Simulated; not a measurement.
The reference is ZrO2 (space group P4_2/nmc, No. 137).

```yaml
crystal:
  lattice:
    - [3.62082, 0.00000, 0.00000]
    - [0.00000, 3.62082, 0.00000]
    - [0.00000, 0.00000, 5.28425]
  atoms:
    - { symbol: Zr, position: [0.00000, 0.00000, 0.00000] }
    - { symbol: Zr, position: [0.50000, 0.50000, 0.50000] }
    - { symbol: O, position: [0.00000, 0.50000, 0.19251] }
    - { symbol: O, position: [0.00000, 0.50000, 0.69251] }
    - { symbol: O, position: [0.50000, 0.00000, 0.30749] }
    - { symbol: O, position: [0.50000, 0.00000, 0.80749] }
```

Cartesian axes are those of the cell as printed.

Level of theory: PBE (PAW, spin-orbit coupling left out), earlier PAW set.

Strains are applied to the cell and any free atomic positions relax; under stress the whole cell relaxes.

One change was made to it. Results:

| quantity | base | after |
|---|---|---|
| electron mass | 2.3 mₑ along c, 0.61 mₑ across (at Γ) | 2.3 mₑ along z, 0.61 mₑ across (at Γ) |
| band gap | 4.04 eV | 4.03 eV |
| volume per atom | 11.55 Å³ | 11.56 Å³ |

Problem. Which change produced these results?
A. uniaxial strain ε_yy = +4.63 %
B. uniaxial stress, 5 GPa compression along z
C. uniaxial stress, 1 GPa tension along x
D. isotropic strain −0.57 %

Solution. C, uniaxial stress, 1 GPa tension along x. For comparison, the band gap in the other runs: uniaxial strain ε_yy = +4.63 % gives 3.68 eV; isotropic strain −0.57 % gives 4.09 eV; uniaxial stress, 5 GPa compression along z gives 3.87 eV.

Effective masses come from finite differences of ±0.01 Å⁻¹. Beyond what the load breaks, stability against distortions was not tested. This is not the structure that ZrO2 has at room temperature and ambient pressure.
